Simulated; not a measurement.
Start of a relaxation of Ti(N,C) alloy cell Ti4CN3 (rock salt start), prepared with a machine-learned potential:

```yaml
crystal:
  lattice:
    - [-0.00002, 4.27212, 4.27215]
    - [4.27212, -0.00002, 4.27215]
    - [4.27210, 4.27210, 0.00000]
  atoms:
    - { symbol: Ti, position: [0.00025, 0.00025, 0.99975] }
    - { symbol: Ti, position: [0.00025, 0.00025, 0.49975] }
    - { symbol: Ti, position: [0.00032, 0.49968, 0.00000] }
    - { symbol: Ti, position: [0.00032, 0.49969, 0.50000] }
    - { symbol: Ti, position: [0.49968, 0.00032, 0.00000] }
    - { symbol: Ti, position: [0.49969, 0.00032, 0.50000] }
    - { symbol: Ti, position: [0.49975, 0.49975, 0.00025] }
    - { symbol: Ti, position: [0.49975, 0.49975, 0.50025] }
    - { symbol: C, position: [0.25000, 0.25000, 0.25000] }
    - { symbol: C, position: [0.25000, 0.25000, 0.75000] }
    - { symbol: N, position: [0.25000, 0.75000, 0.25000] }
    - { symbol: N, position: [0.25000, 0.75000, 0.75000] }
    - { symbol: N, position: [0.75000, 0.25000, 0.25000] }
    - { symbol: N, position: [0.75000, 0.25000, 0.75000] }
    - { symbol: N, position: [0.75000, 0.75000, 0.25000] }
    - { symbol: N, position: [0.75000, 0.75000, 0.75000] }
```

Calculation: PBE (plane waves to 420 eV, PAW). No spin–orbit coupling; the runs are not spin-polarised. Its k-point mesh 5×5×5, Fermi–Dirac width 0.05 eV.

Held fixed: nothing of the cell; free forces relaxed under 0.03 eV/Å.

Question: What does it relax into, and how much energy is released?

Answer: The energy falls by 0.018 eV, and the end has space group Cmmm, which the start had and the run cannot lower.

```yaml
crystal:
  lattice:
    - [-0.00455, 4.26731, 4.26929]
    - [4.26731, -0.00455, 4.26929]
    - [4.26276, 4.26276, 0.00000]
  atoms:
    - { symbol: Ti, position: [0.00224, 0.00224, 0.99776] }
    - { symbol: Ti, position: [0.00224, 0.00224, 0.49776] }
    - { symbol: Ti, position: [0.00222, 0.49778, 0.00000] }
    - { symbol: Ti, position: [0.00222, 0.49778, 0.50000] }
    - { symbol: Ti, position: [0.49778, 0.00222, 0.00000] }
    - { symbol: Ti, position: [0.49778, 0.00222, 0.50000] }
    - { symbol: Ti, position: [0.49776, 0.49776, 0.00224] }
    - { symbol: Ti, position: [0.49776, 0.49776, 0.50224] }
    - { symbol: C, position: [0.25000, 0.25000, 0.25000] }
    - { symbol: C, position: [0.25000, 0.25000, 0.75000] }
    - { symbol: N, position: [0.25000, 0.75000, 0.25000] }
    - { symbol: N, position: [0.25000, 0.75000, 0.75000] }
    - { symbol: N, position: [0.75000, 0.25000, 0.25000] }
    - { symbol: N, position: [0.75000, 0.25000, 0.75000] }
    - { symbol: N, position: [0.75000, 0.75000, 0.25000] }
    - { symbol: N, position: [0.75000, 0.75000, 0.75000] }
```
